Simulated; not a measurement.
The reference is YN in the rock salt structure (space group Fm-3m, No. 225; a = 4.906 Å). Axes: x, y, z lie along the cube axes.

Calculations: PBE, without spin-orbit coupling, earlier PAW set.

One thing is altered: the cell is stretched by 2.49 % along y with no lateral relaxation; the atoms relax in the strained cell.

Predict the stress tensor and what it implies for the stiffness.

Stress of the strained cell less that of the base (GPa, compression positive):
```
  -1.94    0.00    0.00
   0.00   -6.68    0.00
   0.00    0.00   -1.94
```

Then −Δσ_ii/ε with ε = 0.0249 gives secant stiffness values (nonlinear terms included at this strain): C22 ≈ 268 GPa, C12 ≈ 78 GPa and C23 ≈ 78 GPa.

As a check, the harmonic strain energy −½ V₀ Δσ:ε is 7.7 meV/atom; the computed energy rise is 8.1 meV/atom.

Whether these cells are dynamically stable was not tested.
